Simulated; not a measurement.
## Quartz-high SiO₂ (high-temperature phase)

Level of theory: PBE-D4 (plane waves, PAW).

Run with plane-wave cutoff 520 eV, scalar-relativistic PAW data made under PBE.

Cell: relaxed at this level.

| Quantity | Value |
|---|---|
| equilibrium volume per atom | 13.92 Å³/atom |
| lattice constant a | 5.092 Å |
| c axis length | 5.581 Å |

Note: symmetry holds this phase in the static calculation, where it need not be a minimum; held by symmetry at 0 K, a high-temperature phase can be a saddle point; the volume lies 5 % above that of the published cell; the bulk modulus comes from volumes at which shape and atoms were relaxed.

It cost roughly 13 core-minutes of CPU time.

The program is a code for electronic structure.
